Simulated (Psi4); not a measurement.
Psi4 1.11, HF/def2-svp: Cr(NH)2(Cl)(NMe2) (C[N](C)[Cr](=[NH])(=[NH])[Cl]), 15 atoms. The geometry is a generated start, not checked to be a minimum at this level.

```json
{
 "task": "energy",
 "method": "scf",
 "basis": "def2-svp",
 "memory": "64 GB",
 "scf_type": "df (default)",
 "guess": "auto, which took SAD (default)",
 "diis_max_vecs": "10 (default)",
 "scf_initial_accelerator": "adiis (default)",
 "e_convergence": "1e-06 (default)",
 "d_convergence": "1e-06 (default)",
 "basis_functions": "159"
}
```

It runs on a single node (AMD EPYC (Zen 5), 96 cores on 1 socket, no SMT, 12 L3 cache groups; 94 cores' worth of CPU time may be used).

Wall times, medians of two to five repeats, each run alone on the node (launch to exit). Processes are pinned to neighbouring cores unless said otherwise. Build: conda-forge: OpenMP (LLVM), MKL, Libint2. Other compilers and libraries give other times. Scratch files lie in a memory file system.

Started as
```bash
OMP_NUM_THREADS=32 psi4 -n 32 -o stdout input.dat
```
(32 threads, scf_type = df (default), incfock = not set) it takes 3.1 s and 30 SCF iterations.

Predict the time once the run is changed to scf_type = dfdirj+link, incfock = true.

About 6.8 s (2 runs within 1 %): 2.2× as long. The largest move is in J and K builds (JK): 0.74 s to 4.5 s. What the program resolved moves too: JK builder from MemDFJK to CompositeJK and LinK. Launch, exit and the like take 0.87 s of the 3.1 s. Change in the result: energy 0.62 meV/atom.
